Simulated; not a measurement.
Base system: BAsO4 (space group I-4, No. 82; a = 4.511 Å, c = 6.799 Å).

Now apply this change: cell and atoms relaxed at a pressure of 1.5 GPa.

Levels (PAW): PBEsol (420 eV, no spin-orbit coupling); HSE06 (420 eV, no spin-orbit coupling).

The geometry is relaxed with PBEsol.

| Property | Result |
|---|---|
| PBEsol lowest conduction level above the VBM at special points | Γ 4.63 eV; N 5.68 eV; X 5.73 eV |

With HSE06 at the same geometry, the lowest conduction level above the VBM at special points goes from Γ 4.63 eV; N 5.68 eV; X 5.73 eV to Γ 6.69 eV; N 7.90 eV; X 7.96 eV.

Single points use the geometry relaxed with PBEsol. HSE06 was sampled on its mesh, a few special points and the semilocal edge points, so its gap is an upper bound. The levels and masses belong to the bands next to the band gap. Load acts through the strain it causes; cell and atoms are relaxed under it. Whether these cells are dynamically stable was not tested.
